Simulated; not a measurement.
Lattice thermal conductivity (direction average) of zinc blende ZnS from the phonon Boltzmann equation with three-phonon and isotope scattering, DFT at the PBEsol level; third-order constants from a 54-atom supercell out to 4.9 Å, harmonic mesh 6×6×6, k mesh 6×6×6, scattering mesh 17×17×17. Another polymorph of this substance is known too; which is more stable was not tested here. Dynamical quadrupoles are not included in the interpolation of the phonons between the solved wave vectors. Unless called populations, κ holds the coherence term between modes besides the Boltzmann populations.

```json
[
 {"T (K)": "200", "κ (W/m/K)": "78.4"},
 {"T (K)": "250", "κ (W/m/K)": "63.6"},
 {"T (K)": "300", "κ (W/m/K)": "54.1"},
 {"T (K)": "400", "κ (W/m/K)": "42.1"},
 {"T (K)": "500", "κ (W/m/K)": "?"},
 {"T (K)": "600", "κ (W/m/K)": "29.7"},
 {"T (K)": "800", "κ (W/m/K)": "23.1"}
]
```

Question: Fit a power law y = A x^b to κ (y) against T (x) over the rows shown, predict the withheld row, and say how far to trust it.

Answer: With u = ln x and v = ln y, the means are 5.933 and 3.796, Σ(u−ū)(v−v̄) = -1.235 and Σ(u−ū)² = 1.408, so the slope is -0.877 and the intercept 8.998. The largest residual of the fit is 0.74. At x = 500 it predicts 34.8; the computed value is 34.8, so the interpolation misses by 0.0 (-0.1 %). The form of the fit is imposed, not derived, and one withheld row is a single test of it.

Computed at 300 K against measurement: lattice thermal conductivity 54.1 computed, 27 measured W/(m K) (+100 %; Cormac Toher, Corey Oses, Jose J. Plata et al., Physical Review Materials (2017), arXiv:1611.05714).  

Four-phonon, boundary and defect scattering are left out; adding them would lower the computed value.

Whether this phase is the stable one at each condition was not tested.

The PAW data sets were generated under PBE and serve the other functionals too.
